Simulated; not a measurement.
Cost and result by functional for the adsorption energy of SiH3 on the 1x1 (10-10) surface of wurtzite GaN (cut with top plane Ga + N), one in a 2x1 cell, started at the site 'hollow Ga-Ga-N-N', in the program (plane waves, PAW). Single points on the PBE structure, on one kind of machine; costs are rough ratios of the slab run's core time (references not counted) to the cheapest single point. r2SCAN's cost holds its higher cutoff (500 against 420 eV). Differences are taken against r2SCAN for comparison alone: no measured value is at hand, so the table doesn't rank accuracy. The points keep PBE's geometry, so the relaxation of a polaron and the settling of charge on one site are left out.

Host crystal: wurtzite GaN, with a band gap (PBE, scalar-relativistic without spin-orbit coupling).

Set-up: 36 atoms, 9.3 Å thick at the start under the adsorbate (thin: gaps and levels are the slab's own); mesh 3x4x1; 0.01 eV smearing; dipole correction on; 16 atoms held, the rest relaxed; no symmetry held; spin-polarised, ending with about 0.5 μB a cell; orders that need a larger cell were not tried, no spin-orbit, no U, no dispersion correction. At the end it is bonded to N. In PBE it is, or lies within 0.03 eV of, the lowest of the starts that converged. These notes are the PBE run's. r2SCAN: The program's check for a lower electronic state was not made. Adsorption energies are against SiH4(g) − ½ H2(g). A negative adsorption energy means that the adsorbate is more stable on the surface than in its reference.

| functional | relative cost | adsorption energy (eV) | less r2SCAN (eV) |
|---|---|---|---|
| RPBE | 1 | -0.32 | 0.34 |
| r2SCAN | 2 | -0.66 | 0.00 |
| PBE (the relaxed run's value) | – | -0.57 | 0.10 |

The values span 0.34 eV, while the single points' costs differ by a factor of roughly 2. Differences are of unrounded values.

The program is a first-principles code.
